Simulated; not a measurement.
**By hand: energy of configuration A over configuration B**

This concerns the energy of configuration A over configuration B. The value is E(A) − E(B).

A: a supercell of 64 sites of Si (diamond, Fd-3m) with Ga off the lattice sites (10 Si at 2.50–2.79 Å); an odd number of electrons; spin state with PBE: no moments.

B: a supercell of 64 sites of Si (diamond, Fd-3m) with Ga on a Si site (5 Si at 2.32–2.57 Å); Si off the lattice sites (1 Ga at 2.36 Å and 6 Si at 2.59 Å); the closest two of these centres are 2.4 Å apart; an odd number of electrons; spin state with PBE: no moments.

Setting: static, neutral cells (PAW) whose structures rest at the PBE level. The program runs with its default PAW set. Other levels take these structures. The lattices are those relaxed with PBE, so at other levels the solids can be strained, which adds to the spread. Larger cells are relaxed from a start prepared with the learned potential CHGNet till forces fall under 0.03 eV/Å, which some starts already meet. A dispersion term (D3(BJ), or D4 for r2SCAN) was computed beside these levels and is taken off wherever the name lacks it. Cell A has symmetry P-43m within 0.02 Å and got no random move, so less symmetric positions, which may lie lower, weren't tried. Cell B has symmetry R3m within 0.02 Å and got no random move, so less symmetric positions, which may lie lower, weren't tried.

Total energies of the cells in eV, at zero smearing width. They compare only within one column; the weights balance every element.

| cell | atoms | weight | PBE | RPBE |
|---|---|---|---|---|
| A: Si:Ga_i | 65 | +1 | -44472.11554 | -44675.35419 |
| B: Si:Ga_Si + Si_i | 65 | −1 | -44471.80354 | -44675.04011 |

PBE: (-44472.11554) − (-44471.80354) = -0.312 eV.

RPBE: (-44675.35419) − (-44675.04011) = -0.314 eV.

What follows from the PBE value: With equal degeneracies and no entropy terms, the ratio of A to B in equilibrium is exp(−ΔE/k_BT) with ΔE = -0.312 eV: 1.7×10^5 at 300 K and 37 at 1000 K.
